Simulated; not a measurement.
## C, pressure series

The parent structure is C (space group P6/mmm, No. 191; a = 2.455 Å, c = 19.997 Å; a cell from a computed database, its experimental status unchecked; one graphene sheet per cell, with vacuum along the Cartesian z axis). Under load the vacuum closes and the sheets form AA-stacked graphite, with c = 3.81 Å at 0.3 GPa and 3.32 Å at 10 GPa.

Cell and atoms are relaxed at each pressure.

Computed with DFT with r2SCAN+rVV10, PAW potentials and a 500 eV plane-wave cutoff, no spin-orbit coupling.

| P (GPa) | V (Å³/atom) |
|---|---|
| 0.31 | 9.947 |
| 0.71 | 9.808 |
| 1.51 | 9.596 |
| 3.01 | 9.298 |
| 5.01 | 9.011 |
| 7.49 | 8.740 |
| 10.01 | 8.523 |

Task: Fit a third-order Birch–Murnaghan equation of state.

Result: Least squares on P(V) = (3B₀/2)[(V₀/V)^(7/3) − (V₀/V)^(5/3)]·[1 + (3/4)(B₀′ − 4)((V₀/V)^(2/3) − 1)] gives V₀ = 10.07 Å³/atom, B₀ = 23 GPa and B₀′ = 13.8.

The 15×15×2 k-mesh of the vacuum cell was kept at every pressure. Two points along c are far too few for the collapsed stack, so V₀, B₀ and B₀′ describe this table only and are not converged r2SCAN+rVV10 values for AA graphite. From pressure 0.3 GPa on, the axis ratios lie over 15 % from the base's, so the cell there is far from its starting form. Load acts through the strain it causes; cell and atoms are relaxed under it. Relaxations started from symmetric cells, and stability against distortions was not tested. No other phases were tried; the real material may already have changed phase under such loads. This is not the structure that C has at room temperature and ambient pressure.
